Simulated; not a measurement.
Antifluorite K2O was calculated with PBEsol (PAW).

Numerical settings: plane-wave cutoff 520 eV, 10×10×10 k mesh, Fermi–Dirac smearing 0.01 eV, scalar-relativistic PAW data made under PBE.

Response to compression and expansion:

```
V (Å³/atom)  P (GPa)  direct gap at Γ (eV)  smallest gap on the k mesh (eV)
-----------  -------  --------------------  -------------------------------
19.917          2.20                 2.733                            2.084
20.341          1.38                 2.622                            2.010
20.765          0.65                 2.516                            1.938
21.188          0.00                 2.415                            1.869
21.612         -0.58                 2.319                            1.804
22.036         -1.11                 2.228                            1.740
22.460         -1.58                 2.141                            1.680
```

The fundamental gap (1.87 eV at the equilibrium volume, with added k points) lies elsewhere than Γ–Γ.

The program is a first-principles code.
